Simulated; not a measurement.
Worked example: zone-centre phonon calculation of CdTe (F-43m, 2 atoms in the cell).

Method of the run: PBE (plane waves, PAW).

```xyz
2
Lattice="0.0000 3.2497 3.2497 3.2497 0.0000 3.2497 3.2497 3.2497 0.0000" Properties=species:S:1:pos:R:3 pbc="T T T"
Cd     0.0000     0.0000     0.0000
Te     1.6249     1.6249     1.6249
```

Reference input (self-consistent single point, DFT, PBE, plane waves, default PAW files): basis.ecutwfc = 420 eV; kpoints.mp_grid.grid = 7 7 7; hamiltonian.xc = pbe; hamiltonian.pseudopotentials = {kind: paw} (the program's default PAW files); scf.occupations.method = fermi_dirac; scf.occupations.width = 0.05 eV. This run's input differs from it in these lines:

Input:
```diff
@@ -10,3 +10,3 @@
 basis:
-  ecutwfc: 420.0
+  ecutwfc: 210.0
 kpoints:
@@ -17,7 +17,7 @@
 scf:
-  occupations: { method: fermi_dirac, width: 0.05 }
-output:
-  forces: true
-  eigenvalues: true
-  stress: true
+  occupations: { method: fixed }
+phonons:
+  method: dfpt
+  dielectric: true
+  rigid_motions: translations
```

Log, with long lists cut:

```
SCF iter   1: F=—  HF=-15222.585653 eV  |F-HF|=—  |Δ(HF+E_count)|=         —  Δρ=7.60e-2  dr2=1.81e0  ethr=1.77e-3  ⟨swp⟩=4.8  Hψ=5111  notcnv=0  defer=120
all-band conjugate gradients solve this SCF's bands
preconditioner: auto → none
SCF iter   2: F=—  HF=-15221.489067 eV  |F-HF|=—  |Δ(HF+E_count)|=    1.10e0  Δρ=1.80e-2  dr2=1.34e-1  ethr=1.77e-3  ⟨swp⟩=2.0  Hψ=3230  notcnv=0  defer=100
   [... lines left out ...]
SCF iter   6: F=—  HF=-15221.437688 eV  |F-HF|=—  |Δ(HF+E_count)|=   2.42e-5  Δρ=5.60e-5  dr2=1.41e-6  ethr=2.50e-7  ⟨swp⟩=2.1  Hψ=2523  notcnv=0  defer=120
SCF iter   7: F=—  HF=-15221.437673 eV  |F-HF|=—  |Δ(HF+E_count)|=   1.53e-5  Δρ=7.86e-6  dr2=3.01e-8  ethr=3.91e-9  ⟨swp⟩=2.0  Hψ=2549  notcnv=0
SCF iter   8: F=—  HF=-15221.437673 eV  |F-HF|=—  |Δ(HF+E_count)|=   1.40e-8  Δρ=1.19e-6  dr2=9.63e-10  ethr=8.36e-11  ⟨swp⟩=2.1  Hψ=2179  notcnv=0
SCF iter   9: F=-15221.437673 eV  HF=-15221.437673 eV  |F-HF|=1.82e-12  |Δ(HF+E_count)|=  1.86e-10  Δρ=8.80e-8  dr2=4.38e-12  ethr=1.00e-12  ⟨swp⟩=7.5  Hψ=7043  notcnv=0
SCF 1 converged in 9 iterations: F = -15221.437673 eV  dr2 = 4.38e-12
DFPT response loops at Γ: preconditioner auto → none (the input reference at scf.mixing.eps_inf says where Resta's filter doesn't serve); β = 0.50 …
── the response to a field inside a basis, on 10×10×10 k-points: an SCF that follows is theirs, and a resumed run solves both again ──
Crystal: 2 atoms, lattice volume = 68.639 Å³
Bands: 19, of which v1, the nominal top of the filled ones, is band 18 counted from 1 (17 counted from 0)
k-points: 110
Initial density: handed on by an earlier stage of this run
Initial wavefunctions: pseudopotential atomic-orbital guess (no wavefunctions were taken with the density)
Eigensolver: Dense (110 Hₖ)
   [... lines left out ...]
WARN: field response: ε∞ stands inside a basis, on 10×10×10 points …
Free energy (F): -15221.437673 eV
Fermi energy:    7.300798 eV
   [... lines left out ...]
        160.15      1             1.9159
  optical modes at Γ + LO–TO along q̂ = [0.0000, 1.0000, 0.0000]:
      ω (cm⁻¹)  modes    IR ((D/Å)²/amu)
        137.15      2             3.8317
        160.15      1             1.9159
  optical modes at Γ + LO–TO along q̂ = [0.0000, 0.0000, 1.0000]:
      ω (cm⁻¹)  modes    IR ((D/Å)²/amu)
        137.15      2             3.8317
        160.15      1             1.9159
```

The ground state converged in 9 iterations.

Summary of the result:
- Free energy E − TS (on the zero of these files) = -15221.4377 eV
- Top of the valence band (on the code's own zero) = 7.30 eV
- Gap on the k-point mesh = 0.66 eV
- Zone-centre frequencies (cm⁻¹; negative means imaginary) = 0, 0, 0, 137, 137, 137
- ε∞ (field response on 10×10×10 k-points), which may be far from converged in small-gap cells (xx, yy, zz) = 8.71, 8.71, 8.71
- Born charges at this mesh (mean of the diagonal, e) = Cd 2.23, Te -2.23

The starting cell has typed, rounded lattice constants, without a prior relaxation at this level. Its lattice was rescaled by up to half a per cent. Spin-orbit coupling is off. The cutoff lies below the one recommended for these files. The frequencies listed for the zone centre hold no LO-TO term.

Cost on one core of a shared machine: roughly 80 s.
